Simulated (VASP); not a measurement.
# InSb: energy against volume

InSb (zinc blende, F-43m, 35.218 Å³/atom and stress up to 0.03 GPa in the relaxed cell, cube axes along x, y and z) under an equal strain ε along all three axes. r2SCAN in VASP (plane waves, PAW), 480 eV, 8×8×8 Γ-centred mesh, Methfessel-Paxton smearing 0.10 eV; ions are relaxed, or left where forces stay under 0.02 eV/Å, within the symmetry of each cell.

Here V stands for volume and E for E less E0.

```csv
volume (Å³/atom),E less E0 (meV/atom),pressure (GPa)
33.146,19.03,3.08
33.656,10.57,2.22
34.172,4.68,1.42
34.692,1.23,0.69
35.218,0.00,0.03
35.748,0.84,-0.58
36.285,3.71,-1.17
36.826,8.53,-1.71
37.373,15.17,-2.21
38.483,?,?
```

Problem. Fit E against V with the third-order Birch-Murnaghan form, a cubic in V^(-2/3), and predict the withheld value at V = 38.483.

Solution. With u = V^(-2/3) - 0.0931, the rows have u = 0.0038124, 0.0028309, 0.0018627, 0.0009114, -0.0000270, -0.0009493, -0.0018607, -0.0027565, -0.0036402. Least squares gives E = -0.037 + 239.9·u + 1229374·u² + 4726244·u³. Residuals (row less fit): 0.022, -0.032, -0.026, 0.024, 0.043, 0.001, -0.033, -0.014, 0.018; standard error 0.035 (degrees of freedom: 5). Its minimum lies at u = -0.0000976, so V0 = (0.0930024)^(-3/2) = 35.26. There d²E/du² = 2456000 and d³E/du³ = 2.836e7, so B0 = (4/9) × 35.26^(-7/3) × 2456000 × 0.160218 = 42.9 GPa (the last factor turns the table's units into GPa). At the withheld row, u = -0.0053688, so E = -0.037 + 239.9 × (-0.0053688) + 1229374 × (-0.0053688)² + 4726244 × (-0.0053688)³ = 33.379 meV/atom. The calculation gives 33.52 meV/atom, 0.141 meV/atom above the prediction (0.4 % of the range of E in the table). The row lies outside the fitted rows, so this is an extrapolation. From the scatter of the fitted rows alone, a prediction at this place has a standard error of 0.141 meV/atom, so the miss is 1.0 times that.

This level leaves no gap over 0.05 eV at strain 0.00, 0.50, 1.00, 1.50, 2.00, 3.00 %. Spin-orbit coupling is left out, which can shift these values for the heavy elements here. Other structures, which can take over under pressure, weren't tried. The same form fitted to the pressure column gives B0' = 4.8. Rows are the converged runs of the series near zero and its far end; series whose fitted rows scatter by over a few per cent of the range, as at a crossing or softening among them, aren't shown in this form.
